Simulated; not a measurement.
# By hand: formation energy of MoPt (CsCl type, Pm-3m) from the elements

We look at the formation energy of MoPt (CsCl type, Pm-3m) from the elements. Reaction: Pt (fcc) + Mo (bcc) → MoPt (CsCl type). The sign is products less reactants. The value is per atom of the solid.

MoPt (CsCl type, Pm-3m), 2 atoms in the cell; this is a structure built by hand that this text hasn't matched to a measured one; spin state with PBE: run without spin. Conventional cell: a = 3.1777 Å, b = 3.1777 Å, c = 3.1777 Å, α = 90.00°, β = 90.00°, γ = 90.00°.

Setting: static, neutral cells (PAW) whose structures rest at the PBE level. The program runs with its PAW set soft_1. Other levels take these structures. The lattices are those relaxed with PBE, so at other levels the solids can be strained, which adds to the spread. A dispersion term (D3(BJ), or D4 for r2SCAN) was computed beside these levels and is taken off wherever the name lacks it. Space groups of crystals are read within 0.01 Å. The runs are scalar-relativistic, without spin-orbit coupling.

Total energies of the cells in eV, at zero smearing width. They compare only within one column; the weights balance every element.

| cell | atoms | weight | r2SCAN | r2SCAN+D4 |
|---|---|---|---|---|
| MoPt (CsCl type) | 2 | +1 | -17505.31190 | -17505.75651 |
| Pt (fcc) | 1 | −1 | -12538.24621 | -12538.49357 |
| Mo (bcc) | 1 | −1 | -4967.62482 | -4967.82244 |

r2SCAN: (-17505.31190) − (-12538.24621) − (-4967.62482) = 0.559 eV; dividing by 2 atoms gives 0.28 eV/atom.

r2SCAN+D4: (-17505.75651) − (-12538.49357) − (-4967.82244) = 0.560 eV; dividing by 2 atoms gives 0.28 eV/atom.

What follows from the r2SCAN value: A formula unit of MoPt has 2 atoms, so it forms with 0.2796 × 2 = 0.559 eV, or 53.9 kJ/mol at 96.485 kJ/mol per eV.
